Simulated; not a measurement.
```xyz
6
Lattice="3.5806 0.0000 0.0000 -1.7903 3.0282 0.0000 0.0000 0.0000 13.6959" Properties=species:S:1:pos:R:3 pbc="T T T"
Te     1.7903     1.0207     5.2265
Te     0.0000     2.0075    12.0745
Te     0.0000     2.0075     8.4694
Te     1.7903     1.0207     1.6214
Mo     1.7903     1.0105    10.2720
Mo     0.0000     2.0177     3.4240
```

No spin polarisation.

Computed with an electronic-structure code, PBE-D3(BJ), PAW, cutoff 420 eV, without spin-orbit coupling. Settings: 11×11×3 k-points, 0.05 eV Fermi–Dirac smearing.

Q: Predict the valence-band top at Γ (three highest levels, from the VBM).

A: 0.00, -0.15, -1.07 eV.

Q: Estimate the band gap.

A: 0.59 eV.

Q: What space group does the calculation give?

A: Cmcm (No. 63).

Q: What is the computed stress (xx, yy, zz, yz, xz, xy; compression positive)?

A: (-2.88, -0.75, -0.35, 0.00, 0.00, 0.00) GPa.

Spin-orbit coupling, missing from the scalar runs, can matter with Te. The cells carry an imposed strain or load. Whether these cells are dynamically stable was not tested. The cell was made from MoTe$_{2}$ (space group P6_3/mmc, No. 194; layered, stacked along the Cartesian z axis) by this change: uniaxial strain ε_xx = +2.40 %.
